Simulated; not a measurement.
PbSe (Cmcm, No. 63, 4 atoms in the cell; start mp-1063670; high-pressure phase)

Level of theory: PBE-D3(BJ) (plane waves, PAW).

Cell: relaxed at this level.

For PbSe (Cmcm, No. 63, 4 atoms in the cell; start mp-1063670; high-pressure phase), the interlayer binding energy is 33.6 meV/Å² and the layer repeat distance comes out as 5.934 Å.

Note: the relaxation could not lower the start's symmetry, so the cell can be a saddle point above a distorted one.

Spin–orbit coupling is not included; it can shift volumes and moduli of such heavy elements.

Static lattice: no zero-point or thermal effects.

A start named mp-… is a Materials Project structure, which need not be a measured phase.
